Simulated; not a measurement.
The reference is K$_{2}$NaYF$_{6}$ (space group Fm-3m, No. 225; a = 8.7286 Å; a cell from a computed database, its experimental status unchecked). Axes: x, y, z lie along the cube axes.

All numbers come from r2SCAN (PAW; 500 eV plane waves; no spin-orbit coupling), earlier PAW set.

For the base:

```
Property    Result
--------  --------
Pressure  0.00 GPa
```

One thing is altered: biaxial strain +3.40 %, plane normal [001], relaxed out of plane (Cartesian); in-plane vectors clamped, the third vector and the atoms free.

Problem. What happens to the energy relative to the base?

Solution. The energy increases by 10 meV/atom.

Problem. Estimate the effect on the pressure.

Solution. The pressure (mean of the normal stresses, compression positive) goes from zero to -1.80 GPa.

Stability against distortions was not tested.
